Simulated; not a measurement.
**rhombohedral Bi (1 0 0) on zinc-blende InAs (1 1 0) (film strained to the substrate, started from cuts of the bulks and a machine-learned relaxation; slabs As12In12 and Bi18, which can lie off the formulas)**

A periodic stack without vacuum, rhombohedral Bi (1 0 0) on zinc-blende InAs (1 1 0) (film strained to the substrate, started from cuts of the bulks and a machine-learned relaxation; slabs As12In12 and Bi18, which can lie off the formulas): substrate slab As12In12, film Bi18, surface cells [[0, -1], [2, -1]] and [[1, 0], [1, 1]], film strained by -4.5 and +1.6 %, outermost planes AsIn/AsIn and Bi/Bi as cut, which need not be the usual terminations and can put a slab off its formula.

The start was prepared with a machine-learned potential, and the result is one local minimum, with the in-plane cell held and forces under 0.04 eV/Å; the film can end far from its bulk form.

Method: PBE (plane waves to 420 eV, PAW). No spin–orbit coupling; the runs are not spin-polarised. Its k-point mesh 6×2×1, Fermi–Dirac width 0.05 eV.

| Quantity | Result |
|---|---|
| interface area | 54.1 Å² |
| period | 25.43 Å |
| heights between the nearest atoms of the two slabs at the two interfaces | 1.54 and 1.20 Å |
| Bi–In contacts across the interfaces within 1.22 times the sum of covalent radii | 4, mean 3.18 Å |
| As–Bi contacts across the interfaces within 1.22 times the sum of covalent radii | 3, mean 2.97 Å |

```xyz
42
Lattice="4.3615 0.0174 0.3289 4.4079 12.3237 -0.9380 2.3507 2.9606 25.5067" Properties=species:S:1:pos:R:3 pbc="T T T"
As     4.1481     0.0709     1.0406
As     4.1751     6.3688     0.2806
As     6.1489     3.6798     3.2651
As     6.1689     9.8242     2.6692
As     3.7858     0.8315     5.5513
As     3.8127     6.9292     4.8637
As     5.8027     4.0909     7.6397
As     5.8335    10.3153     6.9285
As     7.8416    13.5587     9.0585
As     3.4783     7.4536     9.1329
As     1.0948     4.4880    11.8208
As     5.4679    10.6653    11.3290
In     8.3612    11.3725     2.6049
In     3.9886     5.2318     2.7558
In     1.9667     1.9120     0.8722
In     6.3246     7.9115     0.7950
In     8.0174    11.8695     6.9622
In     3.6388     5.5984     7.1735
In     1.6077     2.3653     5.2609
In     5.9914     8.4869     4.9770
In     7.6366    12.3832    11.5221
In     3.3323     5.7818    11.1598
In     1.2588     2.7969     9.6847
In     5.6571     9.0081     9.2342
Bi     5.2629     1.8126    14.1881
Bi     9.4792    12.8027    15.9922
Bi     5.0639     6.0275    16.5318
Bi     7.3615     4.2538    15.3326
Bi     7.3765    10.2142    14.9617
Bi     5.3193     8.6831    13.2759
Bi     2.8175     2.4839    17.6157
Bi     6.9847    13.1547    19.8174
Bi     6.9606     6.7365    20.5507
Bi     4.8674     4.7918    19.3276
Bi     4.8811    10.4677    18.6730
Bi     7.1688     8.6514    17.5957
Bi     9.0466    14.8030    21.4464
Bi     8.8320    13.5229    24.3154
Bi     4.4745     6.9893    24.2632
Bi     2.3932     5.1971    22.8629
Bi     6.7867    11.4141    22.4255
Bi     4.6778     9.2798    21.5010
```
